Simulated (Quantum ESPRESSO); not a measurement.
Worked example: self-consistent single point of LiPb (Pm-3m, 6 atoms in the cell) in Quantum ESPRESSO.

Computed with LDA (PW92), PseudoDojo standard norm-conserving (LDA) pseudopotentials (plane waves; Quantum ESPRESSO 7.5).

The change in words: 3 x 1 x 1 supercell, mesh divided and rounded up; K_POINTS: automatic 8 8 8 0 0 0 → automatic 3 8 8 0 0 0. Reference geometry:
```
CELL_PARAMETERS angstrom
      3.55792     0.00000     0.00000
      0.00000     3.55792     0.00000
      0.00000     0.00000     3.55792
ATOMIC_POSITIONS crystal
  Pb 0.00000 0.00000 0.00000
  Li 0.50000 0.50000 0.50000
```

Reference input (self-consistent single point, DFT, LDA (PW92), plane waves, PseudoDojo standard norm-conserving (LDA) pseudopotentials): ecutwfc = 75 Ry; occupations = smearing; smearing = marzari-vanderbilt; degauss = 0.0147 Ry; potentials = {Pb: Pb.upf, Li: Li.upf}; K_POINTS = automatic 8 8 8 0 0 0; conv_thr = 1e-11 Ry; mixing_beta = 0.5. This run's input differs from it in these lines:

```diff
@@ -10,3 +10,3 @@
     ibrav = 0
-    nat = 2
+    nat = 6
     ntyp = 2
@@ -26,7 +26,11 @@
 Pb    0.00000000    0.00000000    0.00000000
+Pb    3.55792400    0.00000000    0.00000000
+Pb    7.11584800    0.00000000    0.00000000
 Li    1.77896200    1.77896200    1.77896200
+Li    5.33688600    1.77896200    1.77896200
+Li    8.89481000    1.77896200    1.77896200
 K_POINTS {automatic}
-8 8 8  0 0 0
+3 8 8  0 0 0
 CELL_PARAMETERS {bohr}
-   6.72350193     0.00000000     0.00000000
+  20.17050580     0.00000000     0.00000000
    0.00000000     6.72350193     0.00000000
```

Output (repeated stretches shortened):

```
     Self-consistent Calculation

     iteration #  1     ecut=    75.00 Ry     beta= 0.50

     Threshold (ethr) on eigenvalues was too large:
     Diagonalizing with lowered threshold

     c_bands:  1 eigenvalues not converged

     total energy              =    -464.39629474 Ry
     estimated scf accuracy    <       0.02816836 Ry

     iteration #  2     ecut=    75.00 Ry     beta= 0.50

     total energy              =    -464.40100198 Ry
     estimated scf accuracy    <       0.00093449 Ry

     iteration #  3     ecut=    75.00 Ry     beta= 0.50

     total energy              =    -464.40114016 Ry
     estimated scf accuracy    <       0.00014519 Ry

   [... 6 blocks of this kind left out ...]

     iteration # 10     ecut=    75.00 Ry     beta= 0.50

     total energy              =    -464.40115182 Ry
     estimated scf accuracy    <          1.7E-11 Ry

     iteration # 11     ecut=    75.00 Ry     beta= 0.50
     End of self-consistent calculation

     the Fermi energy is     7.9693 ev

!    total energy              =    -464.40115182 Ry
     estimated scf accuracy    <          1.5E-12 Ry
     smearing contrib. (-TS)   =       0.00047464 Ry
     internal energy E=F+TS    =    -464.40162646 Ry

     convergence has been achieved in  11 iterations

     Forces acting on atoms (cartesian axes, Ry/au):

     atom    1 type  1   force =     0.00000000    0.00000000    0.00000000
     atom    2 type  1   force =    -0.00000072    0.00000000    0.00000000
     atom    3 type  1   force =     0.00000072    0.00000000    0.00000000
     atom    4 type  2   force =     0.00000001    0.00000000   -0.00000000
     atom    5 type  2   force =     0.00000000    0.00000000    0.00000000
   [... lines left out ...]
     Total force =     0.000001     Total SCF correction =     0.000003
   [... lines left out ...]
     SCF correction compared to forces is large: reduce conv_thr to get better values

          total   stress  (Ry/bohr**3)                   (kbar)     P=      -27.92
  -0.00020583   0.00000000   0.00000000          -30.28        0.00        0.00
   0.00000000  -0.00018180   0.00000000            0.00      -26.74        0.00
   0.00000000   0.00000000  -0.00018180            0.00        0.00      -26.74

   JOB DONE.
```

The run converged in 11 iterations. Against the reference run the free energy goes down by 4.8 meV/atom and the pressure hardly changes (-2.71 to -2.79 GPa). The supercell describes the same crystal, so these differences are no physical effect: they come from the k-mesh, as 3 points along the tripled axis sample it slightly more densely than 8 along the single one. The unequal diagonal stresses of this cubic crystal have the same origin. The full log also holds: “c_bands:  1 eigenvalues not converged”. The full log also holds: “SCF correction compared to forces is large: reduce conv_thr to get better values”.

The starting cell comes from a database of published, mostly measured structures (it also holds non-ambient and calculated ones), without a prior relaxation at this level. Its lattice was rescaled by a random factor within 2.5 % of one. Spin-orbit coupling is off.

Cost on one core of a shared machine: roughly 3 min.
